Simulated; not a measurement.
MgSe under load (space group Fm-3m), PBEsol with spin-orbit coupling, rigid bands. Condition of this run: hydrostatic pressure -2 GPa (the target of the relaxation). Band gap 1.59 eV, N_c = 1.28e19 cm⁻³ and N_v = 5.19e19 cm⁻³ at 300 K, conductivity masses of 0.293 mₑ (electrons) and 0.992 mₑ (holes). Take k_BT = 0.02585 eV.

**Question.** What thermal injection velocity √(2k_BT/πm) limits a ballistic channel?

**Answer.** 9.94e6 cm/s for electrons and 5.40e6 cm/s for holes, a ratio of √(m_h/m_e) = 1.84, for dilute carriers.

**Question.** A film of it is 2 nm thick. Estimate the confinement energies in an infinite well.

**Answer.** ħ²π²/(2m t²) = 0.376 eV·nm²/(m/mₑ × t²) gives 321 meV for electrons and 94.8 meV for holes, so the gap would widen to about 2.01 eV. Finite barriers and nonparabolic bands lower this, and with several valleys or bands the heaviest mass along the normal sets the lowest level, not this average.

**Question.** What built-in voltage has an abrupt junction with N_A = 1e16 and N_D = 1e18 cm⁻³, all dopants ionised?

**Answer.** V_bi = E_g/e − (k_BT/e) ln(N_c N_v/(N_A N_D)) = 1.59 − 0.02585 × 11.10 = 1.30 V, for the computed gap.

Rigid bands with the computed gap; masses take one relaxation time for all states.
